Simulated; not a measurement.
Base system: CdTe (space group P3_121, No. 152; a = 4.524 Å, c = 10.262 Å; a cell from a computed database, its experimental status unchecked).

Levels (PAW): PBEsol (420 eV, no SOC); r2SCAN (500 eV, without spin-orbit coupling); HSE06 (420 eV, scalar-relativistic without spin-orbit coupling).

One geometry, relaxed with PBEsol, under each level:

| level | band gap | lowest conduction level above the VBM at special points | pressure |
|---|---|---|---|
| PBEsol | 0.10 eV | Γ 0.10 eV; K 1.05 eV; L 1.20 eV; M 1.50 eV | 0.0 kbar |
| r2SCAN | 0.72 eV | Γ 0.72 eV; K 1.48 eV; L 1.63 eV; M 1.92 eV | 18.5 kbar |
| HSE06 | 0.99 eV | Γ 0.99 eV; K 1.86 eV; L 1.96 eV | – |

Single points use the geometry relaxed with PBEsol. Their cutoffs differ, which shifts pressures a little. HSE06 was sampled on its mesh, a few special points and the semilocal edge points, so its gap is an upper bound. With Te present, leaving out spin-orbit coupling can change the band edges. No phonon test of stability was made. This is not the structure that CdTe has at room temperature and ambient pressure. The zero or small gap of CdTe can change with the level of theory.
